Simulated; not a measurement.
The reference is Pd in the fcc (Cu type) structure (space group Fm-3m, No. 225; a = 3.945 Å; relaxed with 0.1 eV smearing). Axes: x, y, z lie along the cube axes.

Method: PBE, no spin-orbit coupling.

Strains are applied to the cell and any free atomic positions relax; under biaxial strain the out-of-plane vector relaxes too.

One change was made to it. Results:

The shortest interatomic distance drops by 0.070 Å (2.790 Å → 2.720 Å); the energy rises by 9.4 meV/atom.

**Question.** Which change produced these results?
(A) biaxial strain −2.50 %, plane normal [001], relaxed out of plane
(B) biaxial strain +1.50 %, plane normal [001], relaxed out of plane
(C) biaxial strain −1.00 %, plane normal [001], relaxed out of plane

**Answer.** A, biaxial strain −2.50 %, plane normal [001], relaxed out of plane. For comparison, the energy relative to the base in the other runs: biaxial strain −1.00 %, plane normal [001], relaxed out of plane gives +1.4 meV/atom; biaxial strain +1.50 %, plane normal [001], relaxed out of plane gives +2.6 meV/atom.

Whether these cells are dynamically stable was not tested. The final runs are not spin-polarised.
